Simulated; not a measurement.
Consider PbTiO₃ in the cubic perovskite structure (space group Pm-3m, No. 221; a = 3.936 Å). Axes: x, y, z lie along the cube axes.

The values are results of r2SCAN (PAW, scalar-relativistic without spin-orbit coupling), earlier PAW set, not measurements.

Before the change:

| Quantity | Value |
|---|---|
| Valley order | Γ 1.93 eV |

Perturbation: biaxial strain −3.22 %, plane normal [110], relaxed out of plane (Cartesian); in-plane vectors clamped, the third vector and the atoms free.

### Question
What happens to the out-of-plane strain?

### Answer
The out-of-plane strain is +2.51 %.

### Question
How does this affect the valley order?

### Answer
The valley order (the lowest conduction-band minima on the path, energy above the VBM, named in the base's zone) changes from Γ 1.93 eV to X along [001] 1.62 eV; Γ 1.72 eV; X along [100] 1.75 eV.

### Question
How does this affect the energy relative to the base?

### Answer
The energy grows by 31 meV/atom.

Spin-orbit coupling, missing from the scalar runs, can matter with Pb. The levels and masses belong to the bands next to the band gap. Whether these cells are dynamically stable was not tested. The final runs are not spin-polarised. Many cubic perovskites are stable only at high temperature; tilts and polar distortions were not tested. This is not the structure that PbTiO3 has at room temperature and ambient pressure.
